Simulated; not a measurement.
Step by step: formation energy of the neutral Re_Mo in MoS2 (P6₃/mmc)

Consider the formation energy of the neutral Re_Mo in MoS2 (P6₃/mmc). Reaction: Re (hcp) + 50 MoS2 (P6₃/mmc) → cell A + Mo (bcc).

A: a supercell of 150 sites of MoS2 (P6₃/mmc) with Re on a Mo site (6 S at 2.38 Å); an odd number of electrons; spin state with PBE: no moments.

The program with PAW potentials; structures come from PBE+D3(BJ) relaxations, nuclei static, no net charge. The program runs with its default PAW set. Larger cells are relaxed from a start prepared with the learned potential CHGNet, on a coarser mesh till forces fall under 0.03 eV/Å, which some starts already meet. The runs are scalar-relativistic, without spin-orbit coupling. No Hubbard U is applied. Mesh and cell size may move defect energies by 0.1 eV or more. The value holds for the reservoirs listed; other chemical potentials shift it.

Total energies of the cells in eV, at zero smearing width. They compare only within one column; the weights balance every element.

```tsv
cell	atoms	weight	PBE+D3(BJ)
A: MoS2:Re_Mo	150	+1	-344112.71290
Mo (bcc)	1	+1	-4956.73934
Re (hcp)	2	−1/2	-21737.45588
MoS2 (P6₃/mmc)	150	−1	-338202.47662
```

PBE+D3(BJ): (-344112.71290) + (-4956.73934) − 1/2 × (-21737.45588) − (-338202.47662) = 1.752 eV.

What follows from the PBE+D3(BJ) value: The value above is the Mo-rich limit, with Mo (bcc) as reservoir. The host forms with -0.93 eV/atom at this level, so before it gives way to its other element Δμ(Mo) can go down to -0.93 × 3 = -2.79 eV (other compounds may narrow the range). The defect releases 1 Mo, so with Re still held at its metal the Mo-poor end is 1.75 + 1 × (-2.79) = -1.04 eV. That end isn't reached in equilibrium: in sulphur-rich conditions Re metal turns into ReS2, which lowers the chemical potential of Re and raises the formation energy.

With the reservoirs of the reaction as written, and without entropy terms or charged states, the share of sites that hold the defect in equilibrium is exp(−1.75 eV/k_BT) = 1.5×10^-9 at 1000 K.
